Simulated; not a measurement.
```xyz
6
Lattice="3.4374 0.0000 0.0000 -1.7187 2.9769 0.0000 0.0000 0.0000 27.5600" Properties=species:S:1:pos:R:3 pbc="T T T"
Se     1.7187     0.9923     8.8175
Ta     0.0000     1.9846    10.5034
Se     1.7187     0.9923    12.1741
Se     1.7187     0.9923    15.6161
Ti     0.0000     1.9846    17.1853
Se     0.0000     0.0000    18.7736
```

Method: PBE+D3(BJ) (plane waves to 420 eV, PAW). No spin–orbit coupling; the runs are not spin-polarised. Its k-point mesh 15×15×1, Fermi–Dirac width 0.05 eV. A dipole correction is on.

**Question.** Name the layers and their stacking, and give its binding.

**Answer.** TiSe2 (1×1) on TaSe2 (1×1), started at antiparallel, shifted by (1/3,2/3) (TaSe2 trigonal-prismatic (1H); TiSe2 octahedral (1T); facing Se atop Se, which symmetry holds and which is mostly a maximum against sliding; layers strained to one cell).
| Property | Value |
|---|---|
| step of the vacuum level across the stack (top less bottom) | -0.12 eV |
| in-plane strain of TiSe2 against the same sheet relaxed alone | -1.3 % |
| interaction energy of the frozen layers | -24.3 meV/Å² |
| interaction energy without the D3 term at this geometry | +3.5 meV/Å² |
| work functions of the lower and upper faces | 5.40 and 5.28 eV |
